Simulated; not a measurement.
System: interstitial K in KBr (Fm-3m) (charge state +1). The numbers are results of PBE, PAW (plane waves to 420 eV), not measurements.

Settings: 64 host sites, the relaxed PBE lattice, the Γ point alone, smearing 0.01 eV, spin-restricted, no image-charge correction. Static, classical nuclei. The charge state is imposed; whether it is stable for some Fermi level was not computed. Sites that were not tried may lie lower.

Barriers: single points on a 2×2×2 k-point mesh shifted by half a step at the bands' geometries.

Relaxed starting cell (atoms counted from 1):

```
CELL_PARAMETERS angstrom
     13.40156     0.00000     0.00000
      0.00000    13.40156     0.00000
      0.00000     0.00000    13.40156
ATOMIC_POSITIONS crystal
  K  0.99992 0.00012 0.99986
  K  0.99700 0.99707 0.50035
  K  0.99708 0.50057 0.99696
  K  0.99792 0.50131 0.50123
  K  0.50040 0.99718 0.99696
  K  0.50127 0.99788 0.50122
  K  0.50137 0.50148 0.99784
  K  0.52156 0.52165 0.52164
  Br 0.25089 0.00123 0.00098
  Br 0.24991 0.99622 0.50028
  Br 0.24998 0.50052 0.99615
  Br 0.24636 0.50417 0.50407
  Br 0.74943 0.00113 0.00092
  Br 0.74933 0.00111 0.49947
  Br 0.74942 0.49967 0.00107
  Br 0.75431 0.50049 0.50046
  K  0.99790 0.24931 0.24911
  K  0.99703 0.25004 0.75336
  K  0.99703 0.75356 0.24982
  K  0.99989 0.75050 0.75027
  K  0.52134 0.22908 0.22894
  K  0.50125 0.24918 0.75263
  K  0.50129 0.75280 0.24897
  K  0.50033 0.75355 0.75333
  Br 0.24657 0.24664 0.24648
  Br 0.24992 0.25003 0.75411
  Br 0.24993 0.75433 0.24979
  Br 0.25082 0.74940 0.74917
  Br 0.75420 0.25019 0.25005
  Br 0.74932 0.25102 0.74943
  Br 0.74935 0.74957 0.25083
  Br 0.74938 0.74956 0.74937
  K  0.24906 0.99802 0.24898
  K  0.24992 0.99712 0.75323
  K  0.22917 0.52133 0.22908
  K  0.24907 0.50134 0.75253
  K  0.75337 0.99723 0.24997
  K  0.75032 0.00011 0.75040
  K  0.75265 0.50153 0.24911
  K  0.75341 0.50047 0.75345
  Br 0.00107 0.00130 0.25080
  Br 0.00083 0.00099 0.74940
  Br 0.99624 0.50062 0.24988
  Br 0.00105 0.49955 0.74927
  Br 0.50039 0.99631 0.24989
  Br 0.49941 0.00117 0.74929
  Br 0.50432 0.50454 0.24605
  Br 0.50039 0.50057 0.75434
  K  0.24913 0.24923 0.99783
  K  0.22916 0.22916 0.52110
  K  0.24998 0.75348 0.99688
  K  0.24907 0.75259 0.50110
  K  0.75343 0.25018 0.99711
  K  0.75265 0.24914 0.50139
  K  0.75042 0.75062 0.99989
  K  0.75341 0.75349 0.50032
  Br 0.00114 0.25105 0.00110
  Br 0.99623 0.24999 0.50042
  Br 0.00090 0.74965 0.00074
  Br 0.00106 0.74936 0.49934
  Br 0.50046 0.25012 0.99615
  Br 0.50430 0.24614 0.50435
  Br 0.49951 0.74954 0.00093
  Br 0.50041 0.75435 0.50033
  K  0.37588 0.37550 0.37536
```
Cell charge +1.

End state 1 differs by these moves (Å; atoms that move under 0.08 Å are left out):

```
atom  element     Δx     Δy     Δz
----  -------  -----  -----  -----
3           K   0.00   0.00   0.09
5           K   0.00   0.00   0.09
8           K   0.00   0.00  -0.58
11         Br   0.00   0.00   0.11
12         Br   0.00   0.00  -0.10
21          K  -0.27   0.27   0.25
22          K   0.27  -0.27   0.25
35          K   0.27  -0.27   0.25
36          K  -0.27   0.27   0.25
50          K   0.00   0.00  -0.56
51          K   0.00   0.00   0.09
53          K   0.00   0.00   0.08
61         Br   0.00   0.00   0.11
62         Br   0.00   0.00  -0.11
65          K   0.00   0.00   3.35
```

### Question
What is the computed forward and backward barriers to end state 1 (PBE, PAW)?

### Answer
forward 0.45 eV, backward 0.45 eV; at the saddle point atom 65 has neighbours Br at 2.89, Br at 2.90; 2 K at 3.18 Å. The saddle point's order was not checked, and it lies on a symmetry element of the cell, where a band can be held.
